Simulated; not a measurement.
# C with two functionals, uniaxial strain ε_xx = +0.79 %

The reference is C in the diamond structure (space group Fd-3m, No. 227; a = 3.5716 Å). Axes: x, y, z lie along the cube axes.

(Cell as relaxed with PBE.)

Levels (PAW, earlier PAW set): PBE (420 eV, scalar-relativistic without spin-orbit coupling); r2SCAN (500 eV, without spin-orbit coupling).

Each level relaxes its own structure.

```csv
base,PBE,r2SCAN
volume per atom,5.70 Å³,5.64 Å³
lattice parameter a,3.572 Å,3.560 Å
band gap,4.13 eV,4.36 eV
```

One thing is altered: the cell is stretched by 0.79 % along x with no lateral relaxation, atoms relaxed at fixed cell.

```json
[
 {"quantity": "pressure (mean of the normal stresses, compression positive)", "PBE": "-3.35 GPa", "r2SCAN": "…"},
 {"quantity": "smallest direct gap", "PBE": "5.49 eV", "r2SCAN": "…"},
 {"quantity": "shift of the gap caused by the change", "PBE": "-0.12 eV", "r2SCAN": "…"}
]
```

Given the PBE results, estimate those of r2SCAN.


- pressure (mean of the normal stresses, compression positive), r2SCAN: -3.48 GPa
- smallest direct gap, r2SCAN: 5.79 eV
- shift of the gap caused by the change, r2SCAN: -0.12 eV

PBE's pressure lies 0.13 GPa above r2SCAN's; PBE's smallest direct gap lies 0.307 eV below r2SCAN's; the two agree on the shift of the gap caused by the change. Neither level is exact; r2SCAN is the comparison here, not a measurement.

Whether these cells are dynamically stable was not tested.
